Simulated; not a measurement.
Start from Mg2OsH6 (space group Fm-3m, No. 225; a = 6.6458 Å; a cell from a computed database, its experimental status unchecked). Axes: x, y, z lie along the cube axes.

Structures relaxed with r2SCAN/PAW, scalar-relativistic without spin-orbit coupling, earlier PAW set.

Base:

Simulated powder pattern, Cu Kα1, λ = 1.54056 Å (kinematic, ideal powder, no thermal factors, no anomalous dispersion; the 14 strongest lines at most, above 2 %, up to 2θ = 90°):

```json
[
 {"2θ (°)": "23.16", "I/Imax (%)": "100", "hkl": "(111)"},
 {"2θ (°)": "26.81", "I/Imax (%)": "29", "hkl": "(200)"},
 {"2θ (°)": "38.27", "I/Imax (%)": "66", "hkl": "(220)"},
 {"2θ (°)": "45.21", "I/Imax (%)": "53", "hkl": "(311)"},
 {"2θ (°)": "47.34", "I/Imax (%)": "7.5", "hkl": "(222)"},
 {"2θ (°)": "55.24", "I/Imax (%)": "13", "hkl": "(400)"},
 {"2θ (°)": "60.69", "I/Imax (%)": "23", "hkl": "(331)"},
 {"2θ (°)": "62.44", "I/Imax (%)": "12", "hkl": "(420)"},
 {"2θ (°)": "69.20", "I/Imax (%)": "24", "hkl": "(422)"},
 {"2θ (°)": "74.06", "I/Imax (%)": "17", "hkl": "(333)"},
 {"2θ (°)": "81.94", "I/Imax (%)": "8.0", "hkl": "(440)"},
 {"2θ (°)": "86.58", "I/Imax (%)": "18", "hkl": "(531)"},
 {"2θ (°)": "88.12", "I/Imax (%)": "6.5", "hkl": "(600)"}
]
```

One thing is altered: uniaxial strain ε_zz = +0.82 %, all other strain components held at zero, atoms relaxed at fixed cell.

After the change:

Simulated powder pattern, Cu Kα1, λ = 1.54056 Å (kinematic, ideal powder, no thermal factors, no anomalous dispersion; the 14 strongest lines at most, above 2 %, up to 2θ = 90°):

| 2θ (°) | d (Å) | I/Imax (%) | hkl |
|---|---|---|---|
| 23.10 | 3.847 | 100 | (111) |
| 26.59 | 3.350 | 9.8 | (002) |
| 26.81 | 3.323 | 19 | (200) |
| 38.11 | 2.359 | 45 | (202) |
| 38.27 | 2.350 | 22 | (220) |
| 44.90 | 2.017 | 18 | (113) |
| 45.18 | 2.005 | 35 | (311) |
| 47.21 | 1.924 | 7.5 | (222) |
| 55.24 | 1.661 | 8.3 | (400) |
| 60.43 | 1.531 | 15 | (313) |
| 60.66 | 1.525 | 7.6 | (331) |
| 68.77 | 1.364 | 8.1 | (224) |
| 69.09 | 1.358 | 16 | (422) |
| 74.04 | 1.279 | 8.5 | (511) |

The indices refer to the base's conventional cell; one index is shown for lines that coincide. The space group is now I4/mmm (No. 139).

No phonon test of stability was made.
